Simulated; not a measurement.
The (111) surface of fluorite in its 1x1 cell (cut with top plane F, bottom plane F)

The numbers are results of PBE (plane waves to 420 eV, PAW), not measurements.

Slab: 9 atoms, Ca3F6, 8.0 Å thick at the start (thin: gaps and levels are the slab's own); k 6x6x1, smearing 0.025 eV, dipole-corrected; all atoms relaxed; held to the start's symmetry, so lower structures may exist; no spin, no spin-orbit, no U.

```
Property                                                               Result
-----------------------------------------------  ----------------------------
gap of the slab on its k-mesh                                         6.61 eV
highest filled level below the top vacuum level                       8.05 eV
energy released by relaxation                                        0.003 eV
cost                                             very roughly 40 core-seconds
```
